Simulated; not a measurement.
A periodic model of amorphous hafnia (Hf$_{18}$O$_{36}$):

```xyz
54
Lattice="8.8193 0.0000 0.0000 0.0000 8.8193 0.0000 0.0000 0.0000 8.8193" Properties=species:S:1:pos:R:3 pbc="T T T"
Hf     5.5170     4.2329     4.0554
Hf     5.9787     5.6200     0.5617
Hf     7.1478     3.1058     6.6927
Hf     5.6209     8.5939     6.6733
Hf     0.1883     8.0620     1.3117
Hf     0.9370     2.4979     1.0085
Hf     1.5789     0.7098     6.8416
Hf     0.5010     5.2702     8.1789
Hf     6.3566     2.0979     1.0331
Hf     3.8462     3.4289     7.7991
Hf     2.8212     5.8274     1.8056
Hf     2.3640     7.3114     4.5318
Hf     3.3122     6.8079     7.5258
Hf     5.8061     8.1830     3.0338
Hf     2.2823     3.9847     4.9390
Hf     8.6641     1.4837     4.0059
Hf     3.1359     1.4008     2.9400
Hf     8.0564     6.6285     5.1768
O      1.4535     7.0182     2.6161
O      3.0228     2.3841     0.7588
O      3.6803     8.3150     3.2732
O      3.3573     5.3240     3.7322
O      0.9855     5.5941     4.7209
O      7.9648     6.2229     0.5869
O      3.4573     0.0672     7.4991
O      5.3372     6.9579     7.9747
O      5.7650     0.3438     4.7979
O      5.0560     1.2049     2.1898
O      2.5638     2.4985     6.5101
O      5.0323     3.9032     6.1631
O      1.7658     6.8991     0.1532
O      6.1294     1.4637     7.7239
O      5.9898     3.7318     8.4726
O      6.4215     6.1189     4.1325
O      0.5826     0.6857     8.6374
O      7.4479     7.8375     6.5635
O      1.3976     7.4781     6.4067
O      3.8817     2.8919     4.0363
O      7.0883     3.0895     4.5959
O      3.8706     5.1592     0.0938
O      1.2356     0.8000     2.2300
O      5.7826     3.9617     2.0759
O      4.0231     7.0442     5.6690
O      1.7901     0.5406     4.6976
O      2.3149     4.8886     7.0211
O      8.0009     2.3375     2.1147
O      4.9066     6.6343     1.9003
O      8.6480     3.3028     8.3004
O      7.9247     5.0646     6.6425
O      8.1163     8.2736     3.7078
O      1.3322     2.8960     3.5608
O      8.6767     1.7760     6.0339
O      7.0482     8.7353     1.3967
O      1.4081     4.5040     1.1221
```

Level of theory: PBE, scalar-relativistic without spin-orbit coupling (plane waves to 420 eV, PAW).

A CHGNet melt-quench gave the starting glass, which DFT then relaxed. O atoms were pushed apart under 1.9 Å during the dynamics, to hinder bonds among them. The hot cell started wider than the set density and was brought back towards it in steps. It is the lowest in DFT energy of 2 quenches. It is a model cell: composition and starting density were chosen by hand, and all elements were melted together. No dispersion term was used. A short ab initio anneal came between quench and relaxation. Its density started from a set value of 8.64 and ended at 9.17 g/cm³. The quench (nominally 480 K/ps over its main leg) was far faster than any real one, so the model tends to hold more defects than a real film. A cell of this size samples the disorder only roughly. The volume was free in the relaxation, at fixed shape. Stress components on the final sampling reach 2.2 GPa. On a 2×2×2 Γ-centred mesh force components of up to 0.20 eV/Å stay, since the relaxation ran on the zone centre alone.

Bonds are counted up to Hf-Hf 3.34 Å, Hf-O 2.74 Å, O-O 1.58 Å. Two cations that share two anions don't count as bonded, nor two that share one unless they lie closer than Hf-Hf 3.25 Å.

Question: Give the coordination numbers, mean bond lengths and angles.

Answer: 
```yaml
Mean coordination of Hf by anions: 6.44 (10 with 6, 8 with 7)
Mean coordination of O: 3.22 (2 with 2, 24 with 3, 10 with 4)
Mean Hf-O bond: 2.158 Å (spread 0.135 Å, 116 counted)
Bond angle at Hf: mean 102.2°, spread 29.4°
Bond angle at O: mean 113.9°, spread 17.8°
```

Question: List the pairs of like atoms that count as bonded by the rules above.

Answer: There are none by these rules.
